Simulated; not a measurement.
**Unnamed-code run on I (P1, 4 atoms in the cell): self-consistent single point**

Level of theory: LDA (PW92), default PAW files made with PBE (plane waves; the unnamed code).

Input:

Unnamed-code input:
```yaml
# I
crystal:
  lattice:
    - [2.395000, -3.635000, 0.000000]
    - [2.395000, 3.635000, 0.000000]
    - [0.000000, 0.000000, 9.790000]
  atoms:
    - { symbol: I, position: [0.847409, 0.849465, 0.883072] }
    - { symbol: I, position: [0.646108, 0.646783, 0.381135] }
    - { symbol: I, position: [0.341895, 0.343300, 0.618060] }
    - { symbol: I, position: [0.164588, 0.160453, 0.117733] }
basis:
  ecutwfc: 420.0
kpoints:
  mp_grid: { grid: [4, 4, 2] }
hamiltonian:
  xc: lda
  pseudopotentials: { kind: paw }
scf:
  occupations: { method: gaussian, width: 0.02 }
output:
  forces: true
  eigenvalues: true
  stress: true
```

Output (repeated stretches shortened):

```
WARN dft: RAYON_NUM_THREADS=1 ignored (pool sized by the plan → 1); use --threads N
Pseudopotentials: kind: paw
Pseudopotential: I, paw, valence charge 17
Crystal: 4 atoms, lattice volume = 170.460 Å³
Basis set: ecut = 420 eV, 3337 PW (Γ)
Bands: 41, of which v1, the nominal top of the filled ones, is band 34 counted from 1 (33 counted from 0)
Symmetry: 1 space group operations
Space group: P1 (ITA 1), of the structure as read, at distance tolerance 5.5e-5 Å
k-points: 20 of 32 (time reversal used)
PAW frozen core: I, regenerated for the run's functional, and the local potential with it
Initial density: superposition of atomic densities (neutral atoms: chi_scale 0, normalization atom), corrected by the library's trained network
Initial wavefunctions: pseudopotential atomic-orbital guess
Eigensolver: davidson
Functional: x = slater, c = lda
SCF iter   1: F=—  HF=-29423.185724 eV  |F-HF|=—  |Δ(HF+E_count)|=         —  Δρ=4.06e-3  dr2=9.48e-3  ethr=1.77e-3  ⟨swp⟩=9.8  Hψ=4037  notcnv=0  defer=2
all-band conjugate gradients solve this SCF's bands
preconditioner: auto → Resta (q_TF=auto, 2.341 Å⁻¹)
SCF iter   2: F=—  HF=-29423.186001 eV  |F-HF|=—  |Δ(HF+E_count)|=   2.78e-4  Δρ=2.10e-3  dr2=2.96e-3  ethr=1.39e-5  ⟨swp⟩=2.4  Hψ=1359  notcnv=0  defer=35
SCF iter   3: F=—  HF=-29423.185961 eV  |F-HF|=—  |Δ(HF+E_count)|=   4.09e-5  Δρ=3.21e-4  dr2=2.70e-4  ethr=4.35e-6  ⟨swp⟩=2.8  Hψ=1424  notcnv=0  defer=35
SCF iter   4: F=—  HF=-29423.185913 eV  |F-HF|=—  |Δ(HF+E_count)|=   4.79e-5  Δρ=1.06e-4  dr2=2.70e-5  ethr=3.97e-7  ⟨swp⟩=2.9  Hψ=1554  notcnv=0  defer=35
SCF iter   5: F=—  HF=-29423.185911 eV  |F-HF|=—  |Δ(HF+E_count)|=   1.76e-6  Δρ=2.86e-5  dr2=2.97e-6  ethr=3.97e-8  ⟨swp⟩=2.0  Hψ=990  notcnv=0  defer=35
SCF iter   6: F=—  HF=-29423.185911 eV  |F-HF|=—  |Δ(HF+E_count)|=   4.09e-7  Δρ=1.21e-5  dr2=1.09e-6  ethr=4.37e-9  ⟨swp⟩=2.0  Hψ=1464  notcnv=0  defer=35
SCF iter   7: F=-29423.185911 eV  HF=-29423.185911 eV  |F-HF|=7.34e-8  |Δ(HF+E_count)|=   1.37e-7  Δρ=4.59e-6  dr2=9.99e-8  ethr=1.47e-10  ⟨swp⟩=11.6  Hψ=3659  notcnv=0
SCF 1 converged in 7 iterations: F = -29423.185911 eV  dr2 = 9.99e-8
SCF converged after 7 iterations
Free energy (F): -29423.185911 eV
Harris-Foulkes:  -29423.185911 eV  (|F-HF|=7.34e-8)
Internal energy: -29423.185911 eV  (E = F + TS)
E sigma→0 (E₀):  -29423.185911 eV
Fermi energy:    5.100915 eV
--- Per-component energies (eV) ---
  E_band       = -1608.295508
  E_kinetic    = 756.723597
  E_local      = -8192.592360  (includes V_loc(G=0)·N_el)
  E_nonlocal   = -347.594879
  E_hartree    = 4177.710458
  E_xc         = -507.885903
  E_vxc        = -512.694131  (∫ρ·V_xc dr)
  E_paw        = -18633.349415  (= ΣΔE_a)
  E_vpaw       = -1667.564824  (= ΣTr[D̂ρ^β])
  E_aug_tail   = 0.000240  (compensation charges beyond the density's cutoff)
  E_ewald      = -6679.322511
  E_core_change = 3.124860  (= ΣΔE_core)
  E_smearing   = -0.000000  (= −TS)
  E_closure    = -0.000000  (closes the sum)
  Σ components = -29423.185911   (vs F -29423.185911, Δ=0.00e0)
--- Forces (eV/Å), atoms counted from 1 ---
  atom   1  I      0.02559180    -0.00906810    -0.25654012
  atom   2  I      0.05547895    -0.00556883    -0.26322334
  atom   3  I     -0.09333663     0.00127197     0.27082348
  atom   4  I      0.01229393     0.01336422     0.24893738
  max |Σ_I F_I| component: 2.80e-5 eV/Å
--- Stress (GPa, compression-positive) ---
       -2.308760       0.004301      -0.066881
        0.004301      -0.716419      -0.002423
       -0.066882      -0.002423      -2.335603
  P = ⅓ Tr σ = -1.7869 GPa (-17.869 kbar)
  The stress holds the Pulay correction. Without it, at fixed plane waves, as pw.x and ABINIT print it: P = -1.8171 GPa
--- Band table (eV; the first three rows and the last of 20) ---
  k-point 0: bands = ["-40.2591", "-40.2241", "-40.1664", "-40.1531", "-40.1341", "-40.1210", "-40.1165", "-40.0914", "-40.0884", "-40.0604", "-40.0562", "-40.0291", "-39.8256", "-39.8220", "-39.7970", "-39.7943", "-39.7818", "-39.7790", "-39.7786", [...]
  k-point 1: bands = ["-40.2590", "-40.2243", "-40.1662", "-40.1531", "-40.1343", "-40.1212", "-40.1163", "-40.0915", "-40.0884", "-40.0604", "-40.0562", "-40.0291", "-39.8256", "-39.8220", "-39.7970", "-39.7943", "-39.7818", "-39.7790", "-39.7786", [...]
  k-point 2: bands = ["-40.2589", "-40.2241", "-40.1664", "-40.1530", "-40.1343", "-40.1210", "-40.1165", "-40.0915", "-40.0884", "-40.0604", "-40.0562", "-40.0290", "-39.8255", "-39.8220", "-39.7970", "-39.7943", "-39.7817", "-39.7788", "-39.7785", [...]
  k-point 19: bands = ["-40.2589", "-40.2243", "-40.1661", "-40.1531", "-40.1343", "-40.1212", "-40.1163", "-40.0914", "-40.0884", "-40.0603", "-40.0562", "-40.0289", "-39.8253", "-39.8220", "-39.7967", "-39.7943", "-39.7814", "-39.7789", [...]
```

The run converged in 7 iterations.

The starting cell has typed, rounded lattice constants, without a prior relaxation at this level. Its atoms were displaced at random from the sites of space group no. 64. Spin-orbit coupling is off. The unnamed code's pressure includes its estimate of the finite-basis (Pulay) stress.
